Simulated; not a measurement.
# Response to strain in Ge

Start from Ge in the diamond structure (space group Fd-3m, No. 227; a = 5.7617 Å). Axes: x, y, z lie along the cube axes.

Strains are applied to the cell and any free atomic positions relax; under biaxial strain the out-of-plane vector relaxes too.

The values are results of an electronic-structure code, PBE, PAW, cutoff 420 eV, without spin-orbit coupling, not measurements.

Notes on the quantities. energy relative to the base: free energy F; pressure: mean of the normal stresses, compression positive.

```json
[
 {"change": "base", "energy relative to the base": "0 meV/atom", "volume per atom": "23.91 Å³", "pressure": "0.0 GPa"},
 {"change": "biaxial strain −2.50 %, plane normal [111], relaxed out of plane", "energy relative to the base": "+15 meV/atom", "volume per atom": "22.94 Å³", "pressure": "2.7 GPa"},
 {"change": "biaxial strain −2.08 %, plane normal [111], relaxed out of plane", "energy relative to the base": "+10 meV/atom", "volume per atom": "23.10 Å³", "pressure": "2.2 GPa"},
 {"change": "biaxial strain −1.67 %, plane normal [111], relaxed out of plane", "energy relative to the base": "+6.3 meV/atom", "volume per atom": "23.26 Å³", "pressure": "1.8 GPa"},
 {"change": "biaxial strain −1.25 %, plane normal [111], relaxed out of plane", "energy relative to the base": "+3.5 meV/atom", "volume per atom": "23.42 Å³", "pressure": "1.3 GPa"},
 {"change": "biaxial strain −0.83 %, plane normal [111], relaxed out of plane", "energy relative to the base": "+1.5 meV/atom", "volume per atom": "23.58 Å³", "pressure": "0.8 GPa"},
 {"change": "biaxial strain −0.42 %, plane normal [111], relaxed out of plane", "energy relative to the base": "+0.4 meV/atom", "volume per atom": "23.74 Å³", "pressure": "0.4 GPa"},
 {"change": "biaxial strain +0.42 %, plane normal [111], relaxed out of plane", "energy relative to the base": "+0.4 meV/atom", "volume per atom": "24.07 Å³", "pressure": "-0.4 GPa"},
 {"change": "biaxial strain +1.25 %, plane normal [111], relaxed out of plane", "energy relative to the base": "+3.2 meV/atom", "volume per atom": "24.40 Å³", "pressure": "-1.1 GPa"},
 {"change": "biaxial strain +1.67 %, plane normal [111], relaxed out of plane", "energy relative to the base": "+5.7 meV/atom", "volume per atom": "24.56 Å³", "pressure": "-1.5 GPa"}
]
```

Stability against distortions was not tested.
